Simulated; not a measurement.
Take AlAs in the zinc blende structure (space group F-43m, No. 216; a = 5.675 Å) as the base.

It is then changed as follows: every Al is replaced by B, then cell and atoms are relaxed.

Levels (PAW): PBEsol (420 eV, no SOC); PBEsol+SOC (420 eV, with spin-orbit coupling).

The geometry is relaxed with PBEsol.

- PBEsol band gap: 1.08 eV
- PBEsol smallest direct gap: 3.25 eV

With PBEsol+SOC at the same geometry, the hole mass (degenerate bands, along [100]) amounts to 0.23 mₑ (at Γ); the band gap shrinks by 0.065 eV (1.08 eV → 1.02 eV); the smallest direct gap decreases by 0.21 eV, from 3.25 eV to 3.04 eV. The threefold valence maximum splits by Δso ≈ 0.21 eV.

Single points use the geometry relaxed with PBEsol. The spin-orbit shifts are approximate. Effective masses come from finite differences of ±0.01 Å⁻¹. Stability against distortions was not tested.
